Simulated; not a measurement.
Starting geometry of a relaxation of a model of amorphous B₃₆O₅₄, as a machine-learned potential (CHGNet) left it. It is a model cell: composition and starting density were chosen by hand, and all elements were melted together.

```yaml
crystal:
  lattice:
    - [9.92712, 0.00000, 0.00000]
    - [0.00000, 9.92712, 0.00000]
    - [0.00000, 0.00000, 9.92712]
  atoms:
    - { symbol: B, position: [0.56281, 0.48505, 0.81165] }
    - { symbol: B, position: [0.94493, 0.67471, 0.30651] }
    - { symbol: B, position: [0.86445, 0.31317, 0.87510] }
    - { symbol: B, position: [0.72649, 0.34385, 0.43531] }
    - { symbol: B, position: [0.54965, 0.82874, 0.29529] }
    - { symbol: B, position: [0.50683, 0.90080, 0.86530] }
    - { symbol: B, position: [0.88821, 0.91942, 0.61279] }
    - { symbol: B, position: [0.07669, 0.84369, 0.19883] }
    - { symbol: B, position: [0.22797, 0.76587, 0.59393] }
    - { symbol: B, position: [0.04991, 0.48305, 0.18543] }
    - { symbol: B, position: [0.14746, 0.80514, 0.82072] }
    - { symbol: B, position: [0.17215, 0.05316, 0.09231] }
    - { symbol: B, position: [0.55695, 0.31387, 0.98385] }
    - { symbol: B, position: [0.00124, 0.71493, 0.52646] }
    - { symbol: B, position: [0.53364, 0.49202, 0.15946] }
    - { symbol: B, position: [0.14564, 0.14722, 0.41475] }
    - { symbol: B, position: [0.90308, 0.36308, 0.63118] }
    - { symbol: B, position: [0.53456, 0.52127, 0.39714] }
    - { symbol: B, position: [0.58375, 0.62393, 0.60404] }
    - { symbol: B, position: [0.69283, 0.82817, 0.50709] }
    - { symbol: B, position: [0.29593, 0.30735, 0.55471] }
    - { symbol: B, position: [0.98945, 0.28555, 0.29664] }
    - { symbol: B, position: [0.41410, 0.66055, 0.90638] }
    - { symbol: B, position: [0.33018, 0.07968, 0.26328] }
    - { symbol: B, position: [0.73966, 0.88933, 0.95839] }
    - { symbol: B, position: [0.14380, 0.42844, 0.70142] }
    - { symbol: B, position: [0.80490, 0.10325, 0.03484] }
    - { symbol: B, position: [0.42352, 0.12963, 0.90150] }
    - { symbol: B, position: [0.21429, 0.72319, 0.04793] }
    - { symbol: B, position: [0.18687, 0.18254, 0.88196] }
    - { symbol: B, position: [0.64388, 0.71242, 0.09363] }
    - { symbol: B, position: [0.40434, 0.92224, 0.47798] }
    - { symbol: B, position: [0.76384, 0.20627, 0.25177] }
    - { symbol: B, position: [0.06373, 0.45319, 0.94149] }
    - { symbol: B, position: [0.45024, 0.16062, 0.44636] }
    - { symbol: B, position: [0.05654, 0.04448, 0.74231] }
    - { symbol: O, position: [0.94902, 0.79386, 0.62933] }
    - { symbol: O, position: [0.63833, 0.93829, 0.87856] }
    - { symbol: O, position: [0.20752, 0.72535, 0.72644] }
    - { symbol: O, position: [0.93030, 0.42328, 0.92863] }
    - { symbol: O, position: [0.22562, 0.05063, 0.35434] }
    - { symbol: O, position: [0.62945, 0.57615, 0.10474] }
    - { symbol: O, position: [0.45548, 0.04430, 0.52257] }
    - { symbol: O, position: [0.84120, 0.97674, 0.98851] }
    - { symbol: O, position: [0.44363, 0.53486, 0.86084] }
    - { symbol: O, position: [0.46638, 0.52326, 0.27741] }
    - { symbol: O, position: [0.47571, 0.76828, 0.84841] }
    - { symbol: O, position: [0.42696, 0.28258, 0.51199] }
    - { symbol: O, position: [0.33718, 0.67015, 0.02043] }
    - { symbol: O, position: [0.11818, 0.48003, 0.06574] }
    - { symbol: O, position: [0.19280, 0.22331, 0.51626] }
    - { symbol: O, position: [0.15332, 0.44999, 0.83722] }
    - { symbol: O, position: [0.12186, 0.93789, 0.79781] }
    - { symbol: O, position: [0.74126, 0.10740, 0.16036] }
    - { symbol: O, position: [0.91803, 0.64628, 0.43981] }
    - { symbol: O, position: [0.08381, 0.38592, 0.28049] }
    - { symbol: O, position: [0.12372, 0.75737, 0.94798] }
    - { symbol: O, position: [0.96713, 0.80826, 0.27450] }
    - { symbol: O, position: [0.56057, 0.80279, 0.16052] }
    - { symbol: O, position: [0.02374, 0.43105, 0.63323] }
    - { symbol: O, position: [0.65692, 0.45808, 0.40724] }
    - { symbol: O, position: [0.33200, 0.84944, 0.56791] }
    - { symbol: O, position: [0.86940, 0.29713, 0.22985] }
    - { symbol: O, position: [0.95475, 0.57888, 0.20896] }
    - { symbol: O, position: [0.94766, 0.03403, 0.65977] }
    - { symbol: O, position: [0.48999, 0.59617, 0.50447] }
    - { symbol: O, position: [0.84049, 0.35092, 0.50967] }
    - { symbol: O, position: [0.77413, 0.93467, 0.53917] }
    - { symbol: O, position: [0.51029, 0.36987, 0.10041] }
    - { symbol: O, position: [0.43814, 0.15141, 0.30747] }
    - { symbol: O, position: [0.82523, 0.21475, 0.96137] }
    - { symbol: O, position: [0.40882, 0.99763, 0.86090] }
    - { symbol: O, position: [0.30719, 0.05562, 0.12983] }
    - { symbol: O, position: [0.43041, 0.87514, 0.34860] }
    - { symbol: O, position: [0.66043, 0.80982, 0.37428] }
    - { symbol: O, position: [0.01857, 0.16863, 0.36536] }
    - { symbol: O, position: [0.84410, 0.30122, 0.73928] }
    - { symbol: O, position: [0.69277, 0.22344, 0.36935] }
    - { symbol: O, position: [0.18019, 0.75170, 0.17883] }
    - { symbol: O, position: [0.62227, 0.53054, 0.69745] }
    - { symbol: O, position: [0.26574, 0.41371, 0.63504] }
    - { symbol: O, position: [0.12805, 0.14797, 0.00241] }
    - { symbol: O, position: [0.73996, 0.75933, 0.00681] }
    - { symbol: O, position: [0.10502, 0.17195, 0.77026] }
    - { symbol: O, position: [0.31917, 0.21750, 0.87288] }
    - { symbol: O, position: [0.07880, 0.96970, 0.14518] }
    - { symbol: O, position: [0.13788, 0.71814, 0.49996] }
    - { symbol: O, position: [0.64983, 0.74457, 0.60719] }
    - { symbol: O, position: [0.62147, 0.38236, 0.88196] }
    - { symbol: O, position: [0.53562, 0.17812, 0.96241] }
```

Calculation: PBE-D3(BJ), scalar-relativistic without spin-orbit coupling (plane waves to 420 eV, PAW). Sampling: the zone centre alone; Fermi-Dirac width 0.02 eV; no spin polarisation. The cell may change its volume, not its shape.

Bonds are counted up to B-B 1.97 Å, B-O 1.62 Å, O-O 1.58 Å. Two cations that share two anions don't count as bonded, nor two that share one unless they lie closer than B-B 1.80 Å.

Question: What does the relaxation do?

Answer: The energy falls by 27 meV/atom in 29 steps, and the largest force component goes from 0.41 to 0.024 eV/Å. Self-consistency was reached. The volume changes by +19.6 %, to 1169.7 Å³ (the energy change holds a step of up to some meV/atom where a fresh plane-wave basis is taken at the new cell). Stress components of up to 0.5 GPa stay. Mean coordination at one set of cut-offs (metal atoms count anions alone where O, N, F or Cl are present): B 3.00 to 3.00, O 2.00 to 2.00.

Question: How do the atoms move (Å, apart from the cell's own change and a common shift)?

Answer: 
```
atom     dx     dy     dz
----  -----  -----  -----
O50   -1.04   0.89  -0.61
O46    0.98  -0.68   0.01
O56   -0.43   0.59  -0.89
O76    0.14   0.69  -0.88
O51   -0.46   0.83  -0.57
O38   -0.23   0.07   1.02
B10   -0.54   0.70  -0.52
O48   -0.76  -0.52   0.30
O57    0.36   0.83  -0.21
B22   -0.17   0.56  -0.71
B16   -0.23   0.71  -0.47
O61    0.30  -0.43   0.61
O53    0.39   0.08  -0.68
B35   -0.67  -0.34   0.23
O59    0.10  -0.58   0.50
O67    0.10  -0.70   0.22
B18    0.63  -0.39   0.03
O80   -0.72   0.08  -0.10
O62    0.42  -0.57  -0.08
O64   -0.14   0.68  -0.05
O66    0.53  -0.15  -0.40
O43   -0.59  -0.32   0.09
O89   -0.57   0.03  -0.33
O41   -0.32   0.57   0.07
O40    0.20  -0.61   0.08
B25   -0.14  -0.02   0.62
O73   -0.26   0.53   0.20
B6     0.00   0.02   0.61
B15    0.52  -0.31  -0.09
O58    0.46   0.30   0.23
O74    0.51  -0.10   0.28
B11    0.42   0.36  -0.21
O55    0.55   0.18  -0.09
B5     0.31  -0.32   0.33
O81   -0.38  -0.33   0.21
B29   -0.01   0.48  -0.24
B21   -0.53  -0.03  -0.04
O68    0.18  -0.42   0.27
O47    0.17   0.08   0.48
O63   -0.25   0.36  -0.26
B4     0.27  -0.39   0.16
B24   -0.32   0.35   0.15
B2     0.31   0.39   0.04
O79   -0.13   0.32  -0.34
O87    0.34  -0.18   0.29
B1    -0.46   0.13  -0.06
O52   -0.38   0.27  -0.12
O83   -0.07   0.03   0.46
B34   -0.38   0.15  -0.23
O85   -0.14  -0.39  -0.20
O69    0.39  -0.12  -0.20
O39    0.40   0.16   0.14
O71    0.08  -0.41  -0.16
O70   -0.27  -0.17   0.31
B17   -0.07  -0.39   0.15
B9     0.35  -0.18   0.16
O75    0.34  -0.18   0.19
B14    0.42   0.05   0.01
B3     0.12  -0.40   0.02
B20    0.23  -0.31   0.14
O60   -0.23  -0.31   0.13
O37    0.39  -0.01  -0.10
O44   -0.10  -0.14   0.35
O72    0.04  -0.10   0.35
B31    0.06  -0.22   0.28
B32    0.14  -0.32   0.09
O78    0.33  -0.06  -0.13
O49   -0.24   0.22  -0.11
O45   -0.14   0.25   0.18
O90   -0.25   0.12  -0.20
B30   -0.06  -0.30  -0.13
B26   -0.31  -0.12   0.07
B13   -0.18   0.02  -0.27
B8     0.10   0.30  -0.03
B7     0.22  -0.22   0.03
O88    0.12  -0.28   0.00
O82   -0.02  -0.23  -0.20
O86    0.04   0.25   0.09
O54    0.19   0.18  -0.03
B36    0.10  -0.08  -0.22
O77   -0.07  -0.20   0.14
B33    0.12   0.17  -0.13
B23   -0.05   0.19   0.16
B12   -0.07   0.22   0.04
O65    0.05  -0.22   0.04
O42    0.13  -0.13  -0.13
B19    0.00  -0.12  -0.16
O84   -0.11  -0.17  -0.03
B28   -0.11  -0.10  -0.02
B27    0.05  -0.11   0.06
```
